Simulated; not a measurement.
**GaN, response to strain**

The reference is GaN in the zinc blende structure (space group F-43m, No. 216; a = 4.5485 Å). Axes: x, y, z lie along the cube axes.

Strains are applied to the cell and any free atomic positions relax.

The values are results of an electronic-structure code, PBE, PAW, cutoff 420 eV, spin-orbit coupling left out, not measurements.

Notes on the quantities. energy relative to the base: free energy F.

```tsv
uniaxial strain ε_zz (%)	energy relative to the base (meV/atom)
0	0.0
0.5	?
1	0.9
1.5	2.1
2	3.7
2.5	5.7
3	8.2
```

Question: Fit ΔE = Aε² + Bε³ (ε in %) to the rows shown and predict the withheld row.

Answer: Least squares on the printed values gives A = 0.941 and B = -0.010 meV/atom (largest residual 0.0 meV/atom); this predicts 0.2 meV/atom, and the run gives 0.2 meV/atom, in agreement.

Whether these cells are dynamically stable was not tested. This is not the structure that GaN has at room temperature and ambient pressure.
